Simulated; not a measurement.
For TaS2 (model structure, started from the 3R-MoS2 type, R3m, No. 160, 3 atoms in the cell), PBE (plane waves, PAW) gives:

| Quantity | Result |
|---|---|
| lattice parameter a | 3.341 Å |
| lattice parameter c | 20.822 Å |

What does PBE-D3(BJ) (PAW) give for the same quantities?


- lattice constant a: 3.300 Å (falls by 1.2 %)
- lattice parameter c: 17.871 Å (falls by 14 %)

Changes are worked out from the printed values.

Unless a cell is named, each level is at its own relaxed cell (PBE 22.36, PBE-D3(BJ) 18.73 Å³/atom).

Levels without +SOC leave out spin–orbit coupling, which shifts energies and cells of such heavy elements.

The program's density-functional and Hartree–Fock values are scalar-relativistic unless marked +SOC, with PAW data made under PBE.

A model structure was made by putting elements into a prototype or built by hand; it is no filed structure, need not be a known phase, and can be a saddle point held by its symmetry.

The program is an electronic-structure code.
